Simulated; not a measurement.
```yaml
crystal:
  lattice:
    - [4.02460, 0.00000, 0.00000]
    - [0.00000, 4.02460, 0.00000]
    - [0.00000, 0.00000, 34.69280]
  atoms:
    - { symbol: Ba, position: [0.00000, 0.00000, 0.00216] }
    - { symbol: O, position: [0.50000, 0.50000, 0.99494] }
    - { symbol: Hf, position: [0.50000, 0.50000, 0.06624] }
    - { symbol: O, position: [0.50000, 0.00000, 0.05833] }
    - { symbol: O, position: [0.00000, 0.50000, 0.05833] }
    - { symbol: Ba, position: [0.00000, 0.00000, 0.13069] }
    - { symbol: O, position: [0.50000, 0.50000, 0.12400] }
    - { symbol: Hf, position: [0.50000, 0.50000, 0.19401] }
    - { symbol: O, position: [0.50000, 0.00000, 0.18627] }
    - { symbol: O, position: [0.00000, 0.50000, 0.18627] }
    - { symbol: Ba, position: [0.00000, 0.00000, 0.25874] }
    - { symbol: O, position: [0.50000, 0.50000, 0.25193] }
    - { symbol: Hf, position: [0.50000, 0.50000, 0.32197] }
    - { symbol: O, position: [0.50000, 0.00000, 0.31425] }
    - { symbol: O, position: [0.00000, 0.50000, 0.31425] }
    - { symbol: Ba, position: [0.00000, 0.00000, 0.38671] }
    - { symbol: O, position: [0.50000, 0.50000, 0.37990] }
    - { symbol: Hf, position: [0.50000, 0.50000, 0.44993] }
    - { symbol: O, position: [0.50000, 0.00000, 0.44222] }
    - { symbol: O, position: [0.00000, 0.50000, 0.44222] }
    - { symbol: Ba, position: [0.00000, 0.00000, 0.51465] }
    - { symbol: O, position: [0.50000, 0.50000, 0.50786] }
    - { symbol: Hf, position: [0.50000, 0.50000, 0.57786] }
    - { symbol: O, position: [0.50000, 0.00000, 0.57010] }
    - { symbol: O, position: [0.00000, 0.50000, 0.57010] }
    - { symbol: Ba, position: [0.00000, 0.00000, 0.64227] }
    - { symbol: O, position: [0.50000, 0.50000, 0.63583] }
    - { symbol: Hf, position: [0.50000, 0.50000, 0.70470] }
    - { symbol: O, position: [0.50000, 0.00000, 0.69676] }
    - { symbol: O, position: [0.00000, 0.50000, 0.69676] }
    - { symbol: K, position: [0.00000, 0.00000, 0.76261] }
    - { symbol: O, position: [0.50000, 0.50000, 0.76417] }
    - { symbol: Ta, position: [0.50000, 0.50000, 0.82128] }
    - { symbol: O, position: [0.50000, 0.00000, 0.82190] }
    - { symbol: O, position: [0.00000, 0.50000, 0.82190] }
    - { symbol: K, position: [0.00000, 0.00000, 0.87906] }
    - { symbol: O, position: [0.50000, 0.50000, 0.88011] }
    - { symbol: Ta, position: [0.50000, 0.50000, 0.93805] }
    - { symbol: O, position: [0.50000, 0.00000, 0.93881] }
    - { symbol: O, position: [0.00000, 0.50000, 0.93881] }
```

These are PBE (plane waves to 420 eV, PAW) values and carry that method's errors. No spin–orbit coupling; the runs are not spin-polarised. Its k-point mesh 9×9×1, Fermi–Dirac width 0.05 eV.

Question: This cell holds two materials in layers. Name them, say which one sets the in-plane lattice, and give the strain of the other one's bulk crystal when held on that lattice, in plane and along the normal.

Answer: A (001) superlattice of 6 unit cells of BaHfO3 and 2 of KTaO3 (both in the cubic perovskite type), in-plane lattice that of KTaO3; the cell holds Ba6O24Hf6K2Ta2 (untilted, as the cell's symmetry holds it, where a distortion can lie lower; ending in P4mm with a mean c/a of 1.08, so no longer cubic).
strain of bulk BaHfO3 held on this lattice, in plane and along the normal: -4.32 %, then +2.53 % (the BaHfO3 layers in this superlattice are polar, with cations and oxygens shifted apart along the normal, and are stretched further than that)
